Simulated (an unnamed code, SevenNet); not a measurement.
# Chalcopyrite LiInTe₂, volume per atom

Reference value: 31.88 Å³/atom (measured, temperature not stated, no zero-point or thermal correction, from a published cell, pressure not stated; as tabulated in Ma and Brik (2014), arXiv:1410.7489).

| level (code) | value (Å³/atom) | difference (%) |
|---|---|---|
| SevenNet-0 | 33.90 | +6.3 |
| LDA (unnamed code) | 31.06 | -2.6 |
| BLYP (unnamed code) | 36.24 | +13.7 |
| PBE (unnamed code) | 34.08 | +6.9 |
| PBEsol (unnamed code) | 32.39 | +1.6 |
| revPBE (unnamed code) | 35.42 | +11.1 |
| PBE-D3(BJ) (unnamed code) | 31.98 | +0.3 |
| PBE-D4 (unnamed code) | 32.13 | +0.8 |
| rVV10 (unnamed code) | 33.70 | +5.7 |
| r²SCAN (unnamed code) | 33.38 | +4.7 |
| r²SCAN-D4 (unnamed code) | 32.87 | +3.1 |
| r²SCAN+rVV10 (unnamed code) | 32.66 | +2.4 |

The levels aren't ranked against this reference (sources at odds).

The measured value isn't corrected to a static lattice, so vibrations enter the comparison. A static lattice is as a rule a little smaller than the measured one.  BLYP, revPBE: the cell is over a tenth larger than the published one (still the chalcopyrite phase; both functionals tend to give too large cells for such solids). Cutoffs differ between the levels. The unnamed code's density-functional and Hartree–Fock values are scalar-relativistic unless marked +SOC, with PAW data made under PBE.

Machine-learned potentials (SevenNet-0) are trained on DFT data: a solid inside that data is no test of them.

Differences are worked out from the printed values.

The unnamed code is a program for electronic structure.
